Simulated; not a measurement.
Consider TiC in the rock salt structure (space group Fm-3m, No. 225; a = 4.333 Å; relaxed with 0.1 eV smearing). Axes: x, y, z lie along the cube axes.

All numbers come from DFT with PBE, PAW potentials and a 420 eV plane-wave cutoff, scalar-relativistic without spin-orbit coupling.

One change was made to it. Results:

The band gap is still zero; the energy rises by 156 meV/atom; the pressure goes from zero to -27.4 GPa.

Task: Name the change that was made.
(A) isotropic strain −5.76 %
(B) uniaxial strain ε_zz = −1.73 %
(C) isotropic strain +5.04 %

Result: C, isotropic strain +5.04 %. For comparison, the energy relative to the base in the other runs: isotropic strain −5.76 % gives +0.283 eV/atom; uniaxial strain ε_zz = −1.73 % gives +5.2 meV/atom.

Each relaxation kept the symmetry of its starting cell; stability was not tested. So far from ambient conditions the real material may have changed phase. Run without spin polarisation: TiC.
